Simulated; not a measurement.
Rock-salt ZnO (high-pressure phase) was calculated with PBE-D3(BJ) (PAW).

Run with plane-wave cutoff 520 eV, 14×14×14 k mesh, Fermi–Dirac smearing 0.01 eV, scalar-relativistic PAW data made under PBE.

Response to compression and expansion:

| V (Å³/atom) | P (GPa) | direct gap at Γ (eV) | smallest gap on the k mesh (eV) |
|---|---|---|---|
| 9.296 | 12.53 | 2.743 | 1.165 |
| 9.493 | 7.88 | 2.554 | 1.062 |
| 9.691 | 3.72 | 2.375 | 0.964 |
| 9.889 | 0.00 | 2.204 | 0.871 |
| 10.087 | -3.33 | 2.042 | 0.781 |
| 10.285 | -6.32 | 1.888 | 0.696 |
| 10.482 | -8.99 | 1.742 | 0.614 |

The fundamental gap (0.87 eV at the equilibrium volume, with added k points) lies elsewhere than Γ–Γ.

Note: the relaxation could not lower the start's symmetry, so the cell can be a saddle point above a distorted one.
